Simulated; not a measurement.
## KZnF3: response to strain

Base system: KZnF3 in the cubic perovskite structure (space group Pm-3m, No. 221).

```
KZnF3
1.0
    4.12746     0.00000     0.00000
    0.00000     4.12746     0.00000
    0.00000     0.00000     4.12746
K Zn F
1 1 3
Cartesian
  0.00000   0.00000   0.00000
  2.06373   2.06373   2.06373
  2.06373   0.00000   2.06373
  0.00000   2.06373   2.06373
  2.06373   2.06373   0.00000
```

Cartesian axes are those of the cell as printed.

Strains are applied to the cell and any free atomic positions relax.

Calculations: PBE, no spin-orbit coupling.

Notes on the quantities. pressure: mean of the normal stresses, compression positive.

```json
[
 {"variant": "base", "volume per atom": "14.06 Å³", "band gap": "3.71 eV", "gap character": "–", "pressure": "0.01 GPa"},
 {"variant": "uniaxial strain ε_zz = +0.60 %", "volume per atom": "14.15 Å³", "band gap": "___", "gap character": "indirect, A → Γ", "pressure": "-0.40 GPa"},
 {"variant": "uniaxial strain ε_zz = +1.20 %", "volume per atom": "14.23 Å³", "band gap": "3.65 eV", "gap character": "indirect, A → Γ", "pressure": "-0.79 GPa"},
 {"variant": "uniaxial strain ε_zz = +1.80 %", "volume per atom": "14.32 Å³", "band gap": "3.63 eV", "gap character": "indirect, A → Γ", "pressure": "___"},
 {"variant": "uniaxial strain ε_zz = +2.40 %", "volume per atom": "14.40 Å³", "band gap": "3.60 eV", "gap character": "indirect, A → Γ", "pressure": "-1.51 GPa"},
 {"variant": "uniaxial strain ε_zz = +3.00 %", "volume per atom": "14.48 Å³", "band gap": "___", "gap character": "indirect, M → Γ", "pressure": "___"}
]
```

Question: Fill in the withheld entries from the trend.

Answer: 
- uniaxial strain ε_zz = +0.60 %, band gap: 3.68 eV
- uniaxial strain ε_zz = +1.80 %, pressure: -1.16 GPa
- uniaxial strain ε_zz = +3.00 %, band gap: 3.57 eV
- uniaxial strain ε_zz = +3.00 %, pressure: -1.84 GPa

No phonon test of stability was made. Many cubic perovskites are stable only at high temperature; tilts and polar distortions were not tested. Labels are those of the standard path for the cell's own space group.
